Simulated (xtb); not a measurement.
xtb 6.7.1, GFN2-xTB: Ni(nacnac)2(tmeda), charge 0, multiplicity 3, 69 atoms. The geometry is a generated start, not checked to be a minimum at this level.

| Item | Result |
|---|---|
| run flags | --grad |
| method | GFN2-xTB |
| --acc | 1 (default) |
| --etemp (K) | 300 (default) |
| basis functions | 156 |
| valence electrons | 162 |

Charge 0 and multiplicity 3 are set for this test and not shown to be the ground state. GFN-xTB has no spin term: --uhf 2 sets the occupations alone.

One run each on 1 thread. Values of broydamp tried: 0.02, 0.05, 0.1, 0.2, 0.4 (default), 0.6, 0.8, 1.

Q: Predict the course of the SCC iterations along this series.

A: Fewest SCC iterations, within one of each other: 0.4 (default) with 16, 0.6 with 17. The count rises to 30 at 0.02. All converge to one solution.

```json
[
 {"broydamp": "0.02", "SCC iterations": "30", "end": "same solution"},
 {"broydamp": "0.05", "SCC iterations": "25", "end": "same solution"},
 {"broydamp": "0.1", "SCC iterations": "23", "end": "same solution"},
 {"broydamp": "0.2", "SCC iterations": "19", "end": "same solution"},
 {"broydamp": "0.4 (default)", "SCC iterations": "16", "end": "same solution"},
 {"broydamp": "0.6", "SCC iterations": "17", "end": "same solution"},
 {"broydamp": "0.8", "SCC iterations": "20", "end": "same solution"},
 {"broydamp": "1", "SCC iterations": "21", "end": "same solution"}
]
```
